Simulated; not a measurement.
Base system: NbN in the rock salt structure (space group Fm-3m, No. 225; a = 4.4119 Å; relaxed with 0.1 eV smearing). Axes: x, y, z lie along the cube axes.

Computed with r2SCAN (PAW, spin-orbit coupling left out).

One change was made to it. Results:

| quantity | base | after |
|---|---|---|
| mean lateral Poisson ratio | – | 0.17 |
| volume per atom | 10.73 Å³ | 10.76 Å³ |
| space group | Fm-3m (No. 225) | I4/mmm (No. 139) |

Problem. Which change produced these results?
A) 2 GPa uniaxial tension along x
B) uniaxial strain ε_yy = −3.38 %
C) biaxial strain −2.39 %, plane normal [001]
D) isotropic strain −1.90 %
E) uniaxial strain ε_xx = −2.21 %

Solution. A, 2 GPa uniaxial tension along x. For comparison, the volume per atom in the other runs: biaxial strain −2.39 %, plane normal [001] gives 10.34 Å³; uniaxial strain ε_xx = −2.21 % gives 10.50 Å³; uniaxial strain ε_yy = −3.38 % gives 10.37 Å³; isotropic strain −1.90 % gives 10.13 Å³.

Relaxations keep the symmetry that start and load share; stability was not tested.
